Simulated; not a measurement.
# A computed series for Li2S: response to strain

Take Li$_{2}$S in the anti-fluorite structure (space group Fm-3m, No. 225; a = 5.655 Å) as the base.

Strains are applied to the cell and any free atomic positions relax.

All numbers come from an electronic-structure code, PBEsol, PAW, cutoff 420 eV, spin-orbit coupling left out.

| isotropic strain (%) | band gap (eV) |
|---|---|
| -3 | 3.12 |
| -2.5 | 3.14 |
| -1.5 | 3.17 |
| -1 | 3.18 |
| -0.5 | 3.19 |
| 0 | 3.20 |
| 0.5 | 3.21 |
| 2 | ? |
| 3 | 3.26 |

Question: Fit E_g = E₀ + Dε (ε in %) to the rows shown and predict the withheld row.

Answer: Least squares on the printed values gives E₀ = 3.20 eV, D = 22.7 meV per % of strain (largest residual 0.01 eV); this predicts 3.24 eV, and the run gives 3.24 eV, in agreement.

No phonon test of stability was made.
